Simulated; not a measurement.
The starting structures come from a database of crystals and need not be the phases stable at ambient conditions.

Data:

```yaml
crystal:
  lattice:
    - [4.92779, 0.00000, 0.00000]
    - [0.00000, 6.41438, 0.00000]
    - [0.00000, 0.00000, 8.54838]
  atoms:
    - { symbol: Li, position: [0.00000, 0.50000, 0.00000] }
    - { symbol: Li, position: [0.50000, 0.00000, 0.00000] }
    - { symbol: Li, position: [0.50000, 0.00000, 0.50000] }
    - { symbol: Li, position: [0.00000, 0.50000, 0.50000] }
    - { symbol: Ta, position: [0.53779, 0.31283, 0.25000] }
    - { symbol: Ta, position: [0.46221, 0.68717, 0.75000] }
    - { symbol: Ta, position: [0.03779, 0.18717, 0.75000] }
    - { symbol: Ta, position: [0.96221, 0.81283, 0.25000] }
    - { symbol: O, position: [0.68792, 0.03406, 0.25000] }
    - { symbol: O, position: [0.31208, 0.96594, 0.75000] }
    - { symbol: O, position: [0.18792, 0.46594, 0.75000] }
    - { symbol: O, position: [0.81208, 0.53406, 0.25000] }
    - { symbol: O, position: [0.18197, 0.81795, 0.08047] }
    - { symbol: O, position: [0.81803, 0.18205, 0.91953] }
    - { symbol: O, position: [0.68197, 0.68205, 0.91953] }
    - { symbol: O, position: [0.31803, 0.31795, 0.08047] }
    - { symbol: O, position: [0.31803, 0.31795, 0.41953] }
    - { symbol: O, position: [0.68197, 0.68205, 0.58047] }
    - { symbol: O, position: [0.81803, 0.18205, 0.58047] }
    - { symbol: O, position: [0.18197, 0.81795, 0.41953] }
```

Space group of this cell: Pnma. The cell is taken as given; by PBEsol its mean pressure is -5.2 GPa.

All values below come from PBEsol (plane waves, PAW).

The current runs along the normal of the first two printed vectors; no spin-orbit coupling. Scaled by the factor s: the length along the current (ions clamped). Meshes 6×6×4 and 6×6 across the current in all rows.

| s | mean pressure (GPa) | band gap (eV) |
|---|---|---|
| 0.97 | -0.1 | 3.63 |
| 1.00 | -5.2 | 3.47 |
| 1.03 | -9.5 | ? |

Question: Take the slope of the band gap against ln s from the two given rows, extrapolate to s = 1.03, and say what the run there gives.

Answer: Slope = (3.63 − 3.47) / ln 0.97 = -5.25 eV. The line gives 3.47 + (-5.25) × ln 1.03 = 3.31 eV. The run gives 3.28 eV, slightly under the line.
